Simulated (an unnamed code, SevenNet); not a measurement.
For ZnO (model structure, started from the litharge type, P4/nmm, No. 129, 4 atoms in the cell), the machine-learned potential SevenNet-l3i5 (trained on PBE and PBE+U data) gives:

* **lattice parameter a**: 4.004 Å
* **c axis length**: 4.491 Å

What does r²SCAN+rVV10 (unnamed code, PAW) give for the same quantities?


- lattice constant a: 3.944 Å (decreases by 1.5 %)
- lattice parameter c: 3.373 Å (drops by 25 %)

Changes are worked out from the printed values.

Unless a cell is named, each level is at its own relaxed cell (SevenNet-l3i5 18.00, r²SCAN+rVV10 13.12 Å³/atom).

Caveats: the cell has another shape than the first-principles one, perhaps another minimum in the same group (SevenNet-l3i5); the cell moved over 20 % in volume from its start (both levels). The unnamed code's density-functional and Hartree–Fock values are scalar-relativistic unless marked +SOC, with PAW data made under PBE.

A model structure was made by putting elements into a prototype or built by hand; it is no filed structure, need not be a known phase, and can be a saddle point held by its symmetry.
